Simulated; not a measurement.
This concerns the strain energy of MgSe, cell A over cell B. The value is E(A) − E(B), in meV per atom.

A: MgSe (wurtzite, P6₃mc), 4 atoms in the cell, strained: lattice held at the given values; this is a cell whose start was taken from, or built on, an entry of a structure database, and that this text hasn't matched to a measured one, k-point mesh 8×8×4 on the run's own vectors.
```
CELL_PARAMETERS angstrom
      4.05261     0.00000     0.00000
     -2.02631     3.50966     0.00000
      0.00000     0.00000     6.95305
ATOMIC_POSITIONS crystal
  Mg 0.66667 0.33333 0.50466
  Mg 0.33333 0.66667 0.00466
  Se 0.66667 0.33333 0.87034
  Se 0.33333 0.66667 0.37034
```

B: MgSe (wurtzite, P6₃mc), 4 atoms in the cell, strained: lattice held at the given values; this is a cell whose start was taken from, or built on, an entry of a structure database, and that this text hasn't matched to a measured one, k-point mesh 8×8×5 on the run's own vectors.
```
CELL_PARAMETERS angstrom
      4.22147     0.00000     0.00000
     -2.11073     3.65590     0.00000
      0.00000     0.00000     6.81672
ATOMIC_POSITIONS crystal
  Mg 0.66667 0.33333 0.49819
  Mg 0.33333 0.66667 0.99819
  Se 0.66667 0.33333 0.87681
  Se 0.33333 0.66667 0.37681
```

Computed with an electronic-structure code (plane waves, PAW), the program's default PAW set, cutoff 420 eV, 500 eV for r2SCAN. The structures are at rest with PBE, within the held lattices; other levels are single points on them. HSE06 runs on coarser k-point meshes, mended by the PBE difference between the two meshes. Neutral cells; Fermi-Dirac smearing of at most 0.05 eV in the solids, energies taken to zero width. The lattices are those relaxed with PBE or held as stated, so at other levels the solids can be strained, which adds to the spread. A dispersion term (D3(BJ), or D4 for r2SCAN) was computed beside these levels and is taken off wherever the name lacks it. The PAW files were made for PBE and serve at the other functionals too. Space groups of crystals are read within 0.01 Å. Nuclei at rest; no vibrational terms.

Problem. What is the computed value (r2SCAN)?

Solution. 25 meV/atom for A less B, so MgSe (wurtzite, P6₃mc) (B) lies lower.

Problem. List the value at the remaining levels and say how far they part.

Solution. 
| Method | value (meV/atom) | less r2SCAN |
|---|---|---|
| PBE | 36 | 11 |
| HSE06 | 27 | 2 |

The levels shown span 11 meV/atom, from r2SCAN (25) to PBE (36).

The program is an electronic-structure code.
